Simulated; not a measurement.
Subject: the surface energy of the Li(100) slab, the mean of its two faces. Reaction: 28 Li (bcc) → cell A.

Cell A: a slab of Li (bcc, Im-3m) cut along (100), 28 atoms, square cell of 6.88 Å (47.3 Å²), symmetry P4/mmm within 0.02 Å, 10.4 Å thick under 16 Å of vacuum, in-plane vectors held at the crystal's; planes from bottom to top: Li4 × 7; all atoms within 0.5 Å of the crystal's sites, so no reconstruction; spin state with PBE: run without spin, k-point mesh 7×7×1.
```
CELL_PARAMETERS angstrom
      6.87517     0.00000     0.00000
      0.00000     6.87517     0.00000
      0.00000     0.00000    26.31275
ATOMIC_POSITIONS crystal
  Li 0.00000 0.00000 0.30322
  Li 0.50000 0.00000 0.30322
  Li 0.00000 0.50000 0.30322
  Li 0.50000 0.50000 0.30322
  Li 0.25000 0.25000 0.37121
  Li 0.75000 0.25000 0.37121
  Li 0.25000 0.75000 0.37121
  Li 0.75000 0.75000 0.37121
  Li 0.00000 0.00000 0.43494
  Li 0.50000 0.00000 0.43494
  Li 0.00000 0.50000 0.43494
  Li 0.50000 0.50000 0.43494
  Li 0.25000 0.25000 0.50000
  Li 0.75000 0.25000 0.50000
  Li 0.25000 0.75000 0.50000
  Li 0.75000 0.75000 0.50000
  Li 0.00000 0.00000 0.56506
  Li 0.50000 0.00000 0.56506
  Li 0.00000 0.50000 0.56506
  Li 0.50000 0.50000 0.56506
  Li 0.25000 0.25000 0.62879
  Li 0.75000 0.25000 0.62879
  Li 0.25000 0.75000 0.62879
  Li 0.75000 0.75000 0.62879
  Li 0.00000 0.00000 0.69678
  Li 0.50000 0.00000 0.69678
  Li 0.00000 0.50000 0.69678
  Li 0.50000 0.50000 0.69678
```

Reference: Li (bcc, Im-3m), 4 atoms in the cell, the relaxed perfect crystal repeated, atoms not moved again, k-point mesh 7×7×26 on the run's own vectors.

Plane-wave PAW calculations with the program, its default PAW set, cutoff 500 eV. The structures are at rest with PBE, within the held lattices; other levels are single points on them. Neutral cells; Fermi-Dirac smearing of at most 0.10 eV in the solids, energies taken to zero width. The lattices are those relaxed with PBE, so at other levels the solids can be strained. Larger cells are relaxed from a start prepared with the learned potential CHGNet till forces fall under 0.03 eV/Å, which some starts already meet. A dispersion term (D3(BJ), or D4 for r2SCAN) was computed beside these levels and is taken off wherever the name lacks it. Static lattices, no vibrational contributions. Cells are local rest points, mostly with their start's symmetry. No correction for cell size.

Task: Predict the value from r2SCAN.

Result: 0.47 J/m², for 28 Li (bcc) → cell A.
